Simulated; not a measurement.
Consider a 24-atom cell of (Ce,Hf)O2 started in the fluorite structure, site fractions Ce 0.750, Hf 0.250, short-range order -0.11 among the nearest mixed sites of the first mixed sublattice (0 is random, a negative value favours unlike neighbours), an ordered arrangement, relaxed from a start without symmetry (P1) to space group C2/m. Its start:

```yaml
crystal:
  lattice:
    - [0.00487, 5.44904, 5.45006]
    - [5.38409, 0.03631, 5.41857]
    - [5.38366, 5.41714, 0.03675]
  atoms:
    - { symbol: Hf, position: [0.00613, 0.99205, 0.99638] }
    - { symbol: Ce, position: [0.00004, 0.00000, 0.50203] }
    - { symbol: Ce, position: [0.99986, 0.49976, 0.00255] }
    - { symbol: Ce, position: [0.00079, 0.49862, 0.50114] }
    - { symbol: Hf, position: [0.49443, 0.00647, 0.00846] }
    - { symbol: Ce, position: [0.49860, 0.99975, 0.50271] }
    - { symbol: Ce, position: [0.49878, 0.49985, 0.00257] }
    - { symbol: Ce, position: [0.49838, 0.50080, 0.50386] }
    - { symbol: O, position: [0.16458, 0.11869, 0.12147] }
    - { symbol: O, position: [0.12352, 0.13870, 0.61479] }
    - { symbol: O, position: [0.12255, 0.61396, 0.14097] }
    - { symbol: O, position: [0.10501, 0.62771, 0.63050] }
    - { symbol: O, position: [0.59468, 0.12019, 0.12321] }
    - { symbol: O, position: [0.61924, 0.09413, 0.66858] }
    - { symbol: O, position: [0.61956, 0.66653, 0.09525] }
    - { symbol: O, position: [0.63875, 0.62605, 0.62911] }
    - { symbol: O, position: [0.39149, 0.37369, 0.37566] }
    - { symbol: O, position: [0.37566, 0.38699, 0.86370] }
    - { symbol: O, position: [0.37569, 0.86045, 0.38975] }
    - { symbol: O, position: [0.33515, 0.87976, 0.88166] }
    - { symbol: O, position: [0.86083, 0.37226, 0.37441] }
    - { symbol: O, position: [0.87990, 0.33263, 0.90924] }
    - { symbol: O, position: [0.87983, 0.90617, 0.33615] }
    - { symbol: O, position: [0.89914, 0.88253, 0.88398] }
```

These are PBE (plane waves to 420 eV, PAW) values and carry that method's errors. No spin–orbit coupling; the runs are not spin-polarised; PBE gaps are too small against experiment; cerium has no Hubbard term. Its k-point mesh 4×4×4, Fermi–Dirac width 0.01 eV.

Question: Predict the alloy's volume, bond lengths and gap.

Answer: 
- volume per atom = 13.12 Å³
- Ce–O bonds (within 1.22 times the sum of covalent radii) = 2.364 Å on average, from 2.232 to 2.530 (48)
- Hf–O bonds (within 1.22 times the sum of covalent radii) = 2.284 Å on average, from 2.079 to 2.569 (16)
- PBE gap over the mesh and listed points off it = 1.75 eV
